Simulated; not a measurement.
## A computed series for WC: response to strain

The parent structure is WC (space group P-6m2, No. 187; relaxed with 0.1 eV smearing).

```
CELL_PARAMETERS angstrom
      2.92257     0.00000     0.00000
     -1.46128     2.53102     0.00000
      0.00000     0.00000     2.84637
ATOMIC_POSITIONS crystal
  W  0.00000 0.00000 0.00000
  C  0.66667 0.33333 0.50000
```

Cartesian axes are those of the cell as printed.

Strains are applied to the cell and any free atomic positions relax; under biaxial strain the out-of-plane vector relaxes too.

Calculations: PBE, without spin-orbit coupling, earlier PAW set.

Notes on the quantities. pressure: mean of the normal stresses, compression positive.

```json
[
 {"variant": "base", "pressure": "0.0 GPa", "shortest interatomic distance": "4.171 bohr", "space group": "P-6m2 (No. 187)"},
 {"variant": "biaxial strain −2.47 %, plane normal [001], relaxed out of plane", "pressure": "15.9 GPa", "shortest interatomic distance": "4.128 bohr", "space group": "P-6m2 (No. 187)"},
 {"variant": "biaxial strain −1.61 %, plane normal [001], relaxed out of plane", "pressure": "10.0 GPa", "shortest interatomic distance": "4.143 bohr", "space group": "P-6m2 (No. 187)"},
 {"variant": "biaxial strain −0.91 %, plane normal [001], relaxed out of plane", "pressure": "5.5 GPa", "shortest interatomic distance": "4.155 bohr", "space group": "P-6m2 (No. 187)"},
 {"variant": "biaxial strain −0.86 %, plane normal [001], relaxed out of plane", "pressure": "5.2 GPa", "shortest interatomic distance": "4.156 bohr", "space group": "P-6m2 (No. 187)"},
 {"variant": "biaxial strain +3.71 %, plane normal [001], relaxed out of plane", "pressure": "[?]", "shortest interatomic distance": "[?]", "space group": "P-6m2 (No. 187)"},
 {"variant": "isotropic strain +2.09 %", "pressure": "-21.0 GPa", "shortest interatomic distance": "4.259 bohr", "space group": "P-6m2 (No. 187)"},
 {"variant": "uniaxial strain ε_yy = −3.01 %", "pressure": "12.1 GPa", "shortest interatomic distance": "4.114 bohr", "space group": "Amm2 (No. 38)"},
 {"variant": "tensor shear ε_xz = +0.22 %", "pressure": "0.0 GPa", "shortest interatomic distance": "4.164 bohr", "space group": "C2 (No. 5)"},
 {"variant": "tensor shear ε_xy = +2.23 %", "pressure": "0.4 GPa", "shortest interatomic distance": "4.142 bohr", "space group": "Pm (No. 6)"}
]
```

What belongs in the blanks?


- biaxial strain +3.71 %, plane normal [001], relaxed out of plane, pressure: -18.1 GPa
- biaxial strain +3.71 %, plane normal [001], relaxed out of plane, shortest interatomic distance: 4.242 bohr

Stability against distortions was not tested. All final runs are without spin polarisation.
